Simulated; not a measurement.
KPbI3 (model structure, started from the cubic perovskite type, Pm-3m, No. 221, 5 atoms in the cell) was calculated with dielectric-dependent PBEsol hybrid (plane waves, PAW).

Settings: plane-wave cutoff 460 eV, 4×4×4 k mesh, Fermi–Dirac smearing 0.01 eV, exact-exchange fraction 0.162 as found, scalar-relativistic PAW data made under PBE.

Cell (relaxed with PBEsol):

```xyz
5
Lattice="6.2308 0.0000 0.0000 0.0000 6.2308 0.0000 0.0000 0.0000 6.2308" Properties=species:S:1:pos:R:3 pbc="T T T"
K      0.0000     0.0000     0.0000
Pb     3.1154     3.1154     3.1154
I      0.0000     3.1154     3.1154
I      3.1154     3.1154     0.0000
I      3.1154     0.0000     3.1154
```

Problem. Give the computed band gap and direct gap at Γ.

Solution. 
* **band gap**: 1.85 eV (on the SCF k mesh)
* **direct gap at Γ**: 4.82 eV

Note: the relaxation could raise the start's symmetry but not lower it, so the cell can be a saddle point.

Spin–orbit coupling is not included; with these elements it can move the gap by several tenths of an eV or more.

Computed values are for the static lattice.

A model structure was made by putting elements into a prototype or built by hand; it is no filed structure, need not be a known phase, and can be a saddle point held by its symmetry.
